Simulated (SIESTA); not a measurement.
Input and output of a self-consistent single point for InN (P6_3mc, 8 atoms in the cell) (SIESTA).

Level of theory: GGA PBE, numerical atomic orbitals TZP, PseudoDojo PBE standard norm-conserving potentials (rewritten from UPF to PSML) (SIESTA).

The change in words: lattice scaled by 0.97. Reference geometry:
```xyz
8
Lattice="3.5277 0.0000 0.0000 -1.7639 3.0551 0.0000 0.0000 0.0000 11.5488" Properties=species:S:1:pos:R:3 pbc="T T T"
In     0.0000     0.0000     0.0000
In     0.0000     0.0000     5.7744
In     1.7639     1.0184     8.6637
In     0.0000     2.0367     2.8893
N      0.0000     0.0000     9.3795
N      0.0000     0.0000     3.6051
N      1.7639     1.0184     6.5053
N      0.0000     2.0367     0.7309
```

Reference input (self-consistent single point, DFT, GGA PBE, numerical atomic orbitals TZP, PseudoDojo PBE standard norm-conserving potentials (rewritten from UPF to PSML)): XC.functional = GGA; XC.authors = PBE; potentials = PseudoDojo PBE standard; PAO.BasisSize = TZP; PAO.EnergyShift = 0.01 Ry; MeshCutoff = 300 Ry; kgrid.MonkhorstPack = 9 9 3; OccupationFunction = MP; OccupationMPOrder = 0; ElectronicTemperature = 0.136 eV; MaxSCFIterations = 150; SCF.Mixer.Method = Broyden. This run's input differs from it in these lines:

```diff
@@ -10,7 +10,7 @@
 %endblock ChemicalSpeciesLabel
-LatticeConstant              3.527705 Ang
+LatticeConstant              3.421874 Ang
 %block LatticeVectors
      1.000000000    0.000000000    0.000000000
-    -0.500000142    0.866025362    0.000000000
-     0.000000000    0.000000000    3.273743411
+    -0.500000000    0.866025459    0.000000000
+     0.000000000    0.000000000    3.273743276
 %endblock LatticeVectors
@@ -19,9 +19,9 @@
      0.000000000    0.000000000    0.000000000  1
-     0.000000000    0.000000000    5.774400500  1
-     1.763854097    1.018359648    8.663679534  1
-    -0.000002097    2.036722352    2.889279034  1
-     0.000000000    0.000000000    9.379474220  2
-     0.000000000    0.000000000    3.605073720  2
-     1.763854097    1.018359648    6.505324115  2
-    -0.000002097    2.036722352    0.730923615  2
+     0.000000000    0.000000000    5.601168500  1
+     1.710938711    0.987809012    8.403769171  1
+    -0.000001711    1.975620988    2.802600671  1
+     0.000000000    0.000000000    9.098090018  2
+     0.000000000    0.000000000    3.496921518  2
+     1.710938711    0.987809012    6.310164409  2
+    -0.000001711    1.975620988    0.708995909  2
 %endblock AtomicCoordinatesAndAtomicSpecies
```

The program printed (abridged):

```
        iscf     Eharris(eV)        E_KS(eV)     FreeEng(eV)     dDmax    Ef(eV) dHmax(eV)
   scf:    1    -8305.557169    -8343.329979    -8343.329979  1.660053 -6.132412  9.501234
   scf:    2    -8362.925705    -8354.801817    -8354.801855  0.089795 -5.346379  3.577674
   scf:    3    -8357.821732    -8356.994347    -8356.995651  0.077715 -4.800137  0.961682
   scf:    4    -8357.126862    -8357.074119    -8357.075201  0.055281 -4.904182  0.104576
   scf:    5    -8357.074368    -8357.074918    -8357.076064  0.002003 -4.879115  0.034285
   scf:    6    -8357.075335    -8357.075139    -8357.076276  0.002026 -4.879023  0.022124
   scf:    7    -8357.075336    -8357.075243    -8357.076373  0.001802 -4.878114  0.011866
   scf:    8    -8357.075318    -8357.075287    -8357.076410  0.001406 -4.877945  0.002052
   scf:    9    -8357.075291    -8357.075289    -8357.076411  0.000170 -4.877927  0.000748
   scf:   10    -8357.075290    -8357.075289    -8357.076412  0.000030 -4.878009  0.000192
SCF Convergence by DM+H criterion
max |DM_out - DM_in|         :     0.0000300696
max |H_out - H_in|      (eV) :     0.0001915811
SCF cycle converged after 10 iterations

Using DM_out to compute the final energy and forces

siesta: E_KS(eV) =            -8357.0753

siesta: E_KS - E_eggbox =     -8357.0753

siesta: Atomic forces (eV/Ang):
     1    0.000336   -0.000193    0.047341
     2   -0.000336    0.000193    0.047341
     3    0.000366   -0.000211   -0.032523
     4   -0.000366    0.000211   -0.032523
     5   -0.000344    0.000198    0.127909
     6    0.000344   -0.000198    0.127909
     7    0.000282   -0.000162   -0.133007
     8   -0.000282    0.000162   -0.133007
   Tot    0.000000   -0.000000    0.019439
   Max    0.133007
   Res    0.055791    sqrt( Sum f_i^2 / 3N )
   Max    0.133007    constrained

   [... lines left out ...]
siesta: FreeEng =     -8357.076412
   [... lines left out ...]
siesta:    -0.136473    0.000166    0.000000
siesta:     0.000166   -0.136281    0.000000
siesta:     0.000000    0.000000   -0.130831

siesta: Cell volume =        113.597120 Ang**3

siesta: Pressure (static):
siesta:                Solid            Molecule  Units
siesta:           0.00146520          0.00144950  Ry/Bohr**3
siesta:           0.13452844          0.13308741  eV/Ang**3
siesta:         215.53832249        213.22954566  kBar
```

The run converged in 10 iterations. Against the reference run the free energy rises by 104 meV/atom, the pressure goes from 4.63 to 21.55 GPa and the largest force hardly changes (0.131 to 0.133 eV/Å).

The starting cell was generated: these elements placed on a structure prototype, without a prior relaxation; it need not be a known phase or ordering of this composition. Its lattice was rescaled by a random factor within 2.5 % of one. For this run, on top of that: lattice scaled by 0.97. Values carry the incompleteness of an atom-centred basis.

Cost on one core of a shared machine: roughly 70 s.
